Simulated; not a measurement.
Base system: ZnCu$_{2}$SnS$_{4}$ (space group I-4, No. 82).

```yaml
crystal:
  lattice:
    - [-2.73416, 2.73416, 5.46742]
    - [2.73416, -2.73416, 5.46742]
    - [2.73416, 2.73416, -5.46742]
  atoms:
    - { symbol: Cu, position: [0.00000, 0.00000, 0.00000] }
    - { symbol: Cu, position: [0.75000, 0.25000, 0.50000] }
    - { symbol: Zn, position: [0.25000, 0.75000, 0.50000] }
    - { symbol: Sn, position: [0.50000, 0.50000, 0.00000] }
    - { symbol: S, position: [0.63688, 0.62894, 0.52462] }
    - { symbol: S, position: [0.10432, 0.11226, 0.47538] }
    - { symbol: S, position: [0.37106, 0.89568, 0.00794] }
    - { symbol: S, position: [0.88774, 0.36312, 0.99206] }
```

Cartesian axes are those of the cell as printed.

The values are results of PBE (PAW, scalar-relativistic without spin-orbit coupling), not measurements.

Base values:

The pressure comes out as 0.0 GPa and the shortest interatomic distance comes out as 2.317 Å.

It is then changed as follows: the symmetric strain tensor [-0.0054 0.0004 -0.0004; 0.0004 -0.0006 0.0101; -0.0004 0.0101 0.0006], atoms relaxed at fixed cell.

**Question.** What happens to the pressure?

**Answer.** The pressure (mean of the normal stresses, compression positive) goes from zero to 0.4 GPa.

**Question.** How does this affect the energy relative to the base?

**Answer.** The energy goes up by 1.3 meV/atom.

**Question.** How does this affect the largest internal atomic displacement?

**Answer.** The largest internal atomic displacement is 0.015 Å.

**Question.** Predict the new shortest interatomic distance.

**Answer.** The shortest interatomic distance decreases by 0.0055 Å, from 2.317 Å to 2.311 Å.

Whether these cells are dynamically stable was not tested. All final runs are without spin polarisation. Gaps under 0.05 eV, about the width of the smearing, are given as zero.
